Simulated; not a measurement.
## A computed series for Ge2Sb2Te5: response to strain

The reference is Ge₂Sb₂Te₅ in the Petrov stacking (Sb layers next to the central Te layer, Ge layers further out), not the more stable Kooi–De Hosson stacking, where Ge and Sb are swapped (space group P-3m1, No. 164; a = 4.2328 Å, c = 17.4415 Å). Axes: x lies along a and z along c of the hexagonal cell.

Strains are applied to the cell and any free atomic positions relax; under biaxial strain the out-of-plane vector relaxes too.

The values are results of PBE-D3(BJ)/PAW, no spin-orbit coupling, not measurements.

Notes on the quantities. pressure: mean of the normal stresses, compression positive.

| change | pressure | space group | shortest interatomic distance |
|---|---|---|---|
| base | 0.0 GPa | P-3m1 (No. 164) | 2.832 Å |
| biaxial strain −0.62 %, plane normal [001], relaxed out of plane | 0.3 GPa | P-3m1 (No. 164) | 2.824 Å |
| biaxial strain +1.45 %, plane normal [001], relaxed out of plane | … | P-3m1 (No. 164) | … |
| biaxial strain +3.12 %, plane normal [001], relaxed out of plane | -1.5 GPa | P-3m1 (No. 164) | 2.871 Å |
| uniaxial strain ε_xx = −2.48 % | 1.4 GPa | C2/m (No. 12) | 2.800 Å |
| uniaxial strain ε_zz = +1.22 % | -0.5 GPa | P-3m1 (No. 164) | 2.834 Å |
| uniaxial strain ε_zz = +1.49 % | -0.6 GPa | P-3m1 (No. 164) | 2.834 Å |
| tensor shear ε_xz = −0.92 % | 0.1 GPa | P-1 (No. 2) | 2.825 Å |

Problem. What belongs in the blanks?

Solution. 
- biaxial strain +1.45 %, plane normal [001], relaxed out of plane, pressure: -0.7 GPa
- biaxial strain +1.45 %, plane normal [001], relaxed out of plane, shortest interatomic distance: 2.850 Å

Stability against distortions was not tested. The final runs are not spin-polarised. The program warned that a D3 coordination switch lies within reach, so dispersion energies are less smooth here.
